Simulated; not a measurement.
MoSe2 (2H layers), cell Mo32Se64, started from the crystal [in the run: it stayed crystalline; mean temperature 701 K (target 700 K)]; MD at a mean temperature of 701 K and a mean pressure of 0.1 GPa, 2.5 ps sampled (in preparation the cell's angles were held), k-points: Γ only, no spin polarisation or spin-orbit coupling.

Prepared at the same level. On the run's last frame a denser k-mesh moved the forces by 0.027 eV/Å rms, the static pressure by -0.39 GPa and the free energy by -17 meV/atom, which is about how far such values are converged. Warnings of the run: datasets by core, stress scf threshold loose, symmetry auto disabled.

Problem. Estimate the first peak of g(Mo-Mo); Se-Mo-Se angle; Kohn-Sham gap at the supercell's Γ point, along the run; Mo-Se-Mo angle; first peak of g(Se-Se) that PBE + D3(BJ), large-core Se returns for this input.

Solution. 
| Quantity | Result |
|---|---|
| first peak of g(Mo-Mo) | 3.29 Å, height 9.7 |
| Se-Mo-Se angle | mean 103°, spread 27°, most frequent near 82° |
| Kohn-Sham gap at the supercell's Γ point, along the run | mean 0.74 eV, spread 0.04, from 0.61 to 0.82 eV |
| Mo-Se-Mo angle | mean 81°, spread 4°, most frequent near 80° |
| first peak of g(Se-Se) | 3.31 Å, height 4.8 |
